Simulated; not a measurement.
## Response to strain in TiN

The reference is TiN in the rock salt structure (space group Fm-3m, No. 225; relaxed with 0.1 eV smearing).

```xyz
2
Lattice="0.0000 2.1170 2.1170 2.1170 0.0000 2.1170 2.1170 2.1170 0.0000" Properties=species:S:1:pos:R:3 pbc="T T T"
N      0.0000     0.0000     0.0000
Ti     2.1170     2.1170     2.1170
```

Cartesian axes are those of the cell as printed.

Strains are applied to the cell and any free atomic positions relax; under biaxial strain the out-of-plane vector relaxes too; under stress the whole cell relaxes.

Method: r2SCAN, spin-orbit coupling left out, earlier PAW set.

Notes on the quantities. pressure: mean of the normal stresses, compression positive; energy relative to the base: free energy F.

| variant | pressure | volume per atom | energy relative to the base | space group |
|---|---|---|---|---|
| base | 0.0 GPa | 9.49 Å³ | 0 meV/atom | Fm-3m (No. 225) |
| biaxial strain −0.85 %, plane normal [001], relaxed out of plane | 4.1 GPa | 9.36 Å³ | … | I4/mmm (No. 139) |
| isotropic strain −4.85 % | 60.0 GPa | 8.17 Å³ | +0.217 eV/atom | Fm-3m (No. 225) |
| isotropic strain −4.26 % | 50.6 GPa | 8.33 Å³ | +164 meV/atom | Fm-3m (No. 225) |
| isotropic strain −1.15 % | 11.0 GPa | 9.16 Å³ | … | Fm-3m (No. 225) |
| uniaxial strain ε_yy = +0.33 % | -1.0 GPa | 9.52 Å³ | +0.2 meV/atom | I4/mmm (No. 139) |
| uniaxial strain ε_zz = −4.01 % | 14.4 GPa | 9.11 Å³ | +34 meV/atom | I4/mmm (No. 139) |
| tensor shear ε_xy = +1.78 % | 0.1 GPa | 9.48 Å³ | +6.8 meV/atom | Immm (No. 71) |
| uniaxial stress, 2 GPa tension along z | – | 9.51 Å³ | +0.2 meV/atom | I4/mmm (No. 139) |
| tensor shear ε_xy = +2.74 % | 0.2 GPa | 9.48 Å³ | +16 meV/atom | Immm (No. 71) |

Problem. What belongs in the blanks?

Solution. 
- biaxial strain −0.85 %, plane normal [001], relaxed out of plane, energy relative to the base: +3.1 meV/atom
- isotropic strain −1.15 %, energy relative to the base: +11 meV/atom

Beyond what the load breaks, stability against distortions was not tested. The final runs are not spin-polarised. An odd electron count without spin: TiN.
